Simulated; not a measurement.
**A computed series for Mg2Ge: response to strain**

Base system: Mg2Ge in the anti-fluorite structure (space group Fm-3m, No. 225; a = 6.421 Å).

Strains are applied to the cell and any free atomic positions relax.

The values are results of DFT with PBE, PAW potentials and a 420 eV plane-wave cutoff, no spin-orbit coupling, not measurements.

```tsv
isotropic strain (%)	pressure (GPa)
-2.96	5.4
0	0.0
0.44	-0.6
1.44	?
2.69	-3.3
```

Task: Fit P = P₀ − Bδ + Cδ² with δ = (1 + ε)³ − 1 to the rows shown and predict the withheld row.

Result: Least squares on the printed values gives P₀ = 0.0 GPa, B = 51.0 GPa, C = 131 GPa (largest residual 0.0 GPa); this predicts -2.0 GPa, and the run gives -1.9 GPa, in agreement.

Whether these cells are dynamically stable was not tested.
